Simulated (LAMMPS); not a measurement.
LAMMPS 22 Jul 2025, classical MD, SNAP (Cu_Zuo_JPCA2020.snapcoeff): Cu, 500 atoms.

```
Item                                                                                                Result
-----------------------------------------------  ---------------------------------------------------------
task                                                                                               MD, nve
potential                                        SNAP, Cu_Zuo_JPCA2020.snapcoeff Cu_Zuo_JPCA2020.snapparam
copies of the repeat unit                                                                            5×5×5
shape (slab and sphere leave vacuum in the box)                                                       bulk
steps                                                                                                  400
timestep                                                                                              1 fs
thermo                                                                                                  50
newton                                                                                        on (default)
atom_modify sort (bins of 2 Å where set)                                                    1000 (default)
comm_style                                                                                 brick (default)
box                                                                                   18.1 × 18.1 × 18.1 Å
start                                                      generated fcc lattice, warmed in an untimed run
```

All runs start from one configuration, warmed at this fixed volume for 300 steps under a thermostat at 600 K. The run at a skin of 2 Å has a mean temperature of 616 K and a mean pressure of 5.8 GPa.

One run each, on a shared machine, so no times are given.

With neigh_modify every 1 delay 0 check yes, skins of 0.1, 0.3, 0.5, 1, 1.5, 2, 3 Å were run. Further schedules:
- skin 1 Å, every 1 delay 10 check yes
- skin 0.3 Å, every 20 delay 0 check no
- skin 2 Å, every 100 delay 0 check no
- skin 1 Å, every 10 delay 0 check yes
- skin 0.3 Å, every 10 delay 0 check yes
- skin 2 Å, every 1 delay 10 check yes
- skin 0.3 Å, every 100 delay 0 check no

A schedule rebuilds too seldom if it shows a dangerous build, rebuilds less often than the check at every step does at that skin, or fails.

Q: Name the settings that rebuild less often than the motion of the atoms asks.

A: With the check at every step the rebuilds are 81 at 0.1 Å, 29 at 0.3 Å, 17 at 0.5 Å, 8 at 1 Å, 2 at 1.5 Å, 0 at 2 Å, 0 at 3 Å. Too seldom: skin 1 Å, every 10 delay 0 check yes (just, with 7 rebuilds against 8); skin 0.3 Å, every 20 delay 0 check no; skin 0.3 Å, every 10 delay 0 check yes; skin 0.3 Å, every 100 delay 0 check no.

| setting | rebuilds | dangerous builds | list entries an atom | change of the total energy (meV/atom) |
|---|---|---|---|---|
| skin 0.1 Å, every 1 delay 0 check yes | 81 | — | 19.3 | +0.0011 |
| skin 0.3 Å, every 1 delay 0 check yes | 29 | — | 28.0 | +0.0011 |
| skin 0.5 Å, every 1 delay 0 check yes | 17 | — | 39.0 | +0.0011 |
| skin 1 Å, every 1 delay 0 check yes | 8 | — | 47.6 | +0.0011 |
| skin 1.5 Å, every 1 delay 0 check yes | 2 | — | 59.5 | +0.0011 |
| skin 2 Å, every 1 delay 0 check yes | 0 | — | 78.9 | +0.0011 |
| skin 3 Å, every 1 delay 0 check yes | 0 | — | 134 | +0.0011 |
| skin 1 Å, every 1 delay 10 check yes | 8 | 0 | 47.6 | +0.0011 |
| skin 0.3 Å, every 20 delay 0 check no | 20 | not counted | 28.0 | +0.0011 |
| skin 2 Å, every 100 delay 0 check no | 4 | not counted | 79.0 | +0.0011 |
| skin 1 Å, every 10 delay 0 check yes | 7 | 0 | 47.6 | +0.0011 |
| skin 0.3 Å, every 10 delay 0 check yes | 20 | 0 | 28.0 | +0.0011 |
| skin 2 Å, every 1 delay 10 check yes | 0 | 0 | 78.9 | +0.0011 |
| skin 0.3 Å, every 100 delay 0 check no | 4 | not counted | 28.0 | +0.016 |

Where the energy changes as in the checked runs, the late rebuilds cost nothing that shows in this run. List entries are as LAMMPS prints them (Ave neighs/atom).
